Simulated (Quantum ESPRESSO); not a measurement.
A user runs Quantum ESPRESSO on ZrTi₂Ga₄ (I4/mmm, 7 atoms in the cell) and asks whether the run is sound. The aim is a self-consistent single point with DFT, PBEsol, plane waves, GBRV 1.5 ultrasoft (PBESOL) pseudopotentials.

Cell that was meant: a = 5.3428 Å, b = 5.3428 Å, c = 5.3428 Å, α = 118.92°, β = 75.04°, γ = 75.04°.

Part of the input:

```fortran
   C = 5.42950200
   nat = 7
   ntyp = 3
   ecutwfc = 25
   ecutrho = 200
   occupations = 'smearing'
   smearing = 'marzari-vanderbilt'
   degauss = 0.0073499
```

Output (repeated stretches shortened):

```
     G-vector sticks info
     --------------------
     sticks:   dense  smooth     PW     G-vecs:    dense   smooth      PW
   [... lines left out ...]
        k(    2) = (  -0.2500000   0.0000000   0.5992953), wk =   0.2500000
        k(    3) = (   0.5000000   0.0000000  -0.2996476), wk =   0.2500000
   [... 8 lines left out ...]

     Dense  grid:    36999 G-vectors     FFT dimensions: (  45,  45,  45)

     Smooth grid:    13081 G-vectors     FFT dimensions: (  36,  36,  36)

     Initial potential from superposition of free atoms

     starting charge     105.9979, renormalised to     112.0000

     negative rho (up, down):  6.365E-02 0.000E+00
     Self-consistent Calculation

     iteration #  1     ecut=    25.00 Ry     beta= 0.30

---- Real-time Memory Report at c_bands before calling an iterative solver
           162 MiB given to the printing process from OS
            55 MiB allocation reported by mallinfo(arena+hblkhd)
------------------

     negative rho (up, down):  6.131E-02 0.000E+00

     total energy              =   -1920.78210122 Ry
     estimated scf accuracy    <     184.68735446 Ry

     iteration #  2     ecut=    25.00 Ry     beta= 0.30

   [... lines left out ...]
            69 MiB allocation reported by mallinfo(arena+hblkhd)
------------------

     negative rho (up, down):  6.116E-02 0.000E+00

     total energy              =   -1997.35071405 Ry
     estimated scf accuracy    <          9.1E-11 Ry

     iteration # 21     ecut=    25.00 Ry     beta= 0.30

---- Real-time Memory Report at c_bands before calling an iterative solver
           197 MiB given to the printing process from OS
            69 MiB allocation reported by mallinfo(arena+hblkhd)
------------------

     negative rho (up, down):  6.116E-02 0.000E+00
     End of self-consistent calculation

   [... 6 lines left out ...]

   [... 6 lines left out ...]

   [... 6 lines left out ...]

   [... 6 lines left out ...]

     the Fermi energy is    14.2639 ev

!    total energy              =   -1997.35071405 Ry
     estimated scf accuracy    <          7.4E-12 Ry
     smearing contrib. (-TS)   =      -0.00015047 Ry
     internal energy E=F+TS    =   -1997.35056358 Ry

     convergence has been achieved in  21 iterations

     negative rho (up, down):  6.116E-02 0.000E+00

     Forces acting on atoms (cartesian axes, Ry/au):

     atom    1 type  1   force =    -0.00000000    0.00000000    0.00000000
     atom    2 type  2   force =     0.00000000    0.00000000   -0.00000000
   [... lines left out ...]
     Total force =     0.008823     Total SCF correction =     0.000003
   [... lines left out ...]

     negative rho (up, down):  6.116E-02 0.000E+00
          total   stress  (Ry/bohr**3)                   (kbar)     P=     -513.88
  -0.00344637   0.00000000  -0.00000000         -506.98        0.00       -0.00
  -0.00000000  -0.00344637   0.00000000           -0.00     -506.98        0.00
  -0.00000000  -0.00000000  -0.00358710           -0.00       -0.00     -527.68

   JOB DONE.
```

**Question.** Is anything amiss in this input, and did it matter?

**Answer.** The run is not sound. The fault is an energy in the wrong unit. A bare number is read in the key's own unit, and eV, Ry (13.6 eV) and Ha (27.2 eV) lie far apart, so the setting ends up far from the one that was meant. To fix it, convert the value to the unit that the key expects. The run converged in 21 iterations without an error; against the sound input the free energy rises by 676 meV/atom, the pressure goes from -1.79 to -51.39 GPa and the largest force goes from 0.092 to 0.113 eV/Å.

The sound input it was made from differs as follows (other fixes are possible):
```diff
-   ecutwfc = 25
-   ecutrho = 200
+   ecutwfc = 50
+   ecutrho = 400
```

With that input, the run converged in 21 iterations: free energy E − TS -27180.0713 eV; Fermi level (on the code's own zero) 14.26 eV; pressure -1.79 GPa; largest force (vector length) 0.092 eV/Å (DFT, PBEsol, plane waves, GBRV 1.5 ultrasoft (PBESOL) pseudopotentials).

On the sound input: the starting cell comes from a database of computed structures (which also holds hypothetical and non-ambient phases and stackings), without a prior relaxation at this level. Its lattice was rescaled by a random factor within 2.5 % of one. Spin polarisation is off.
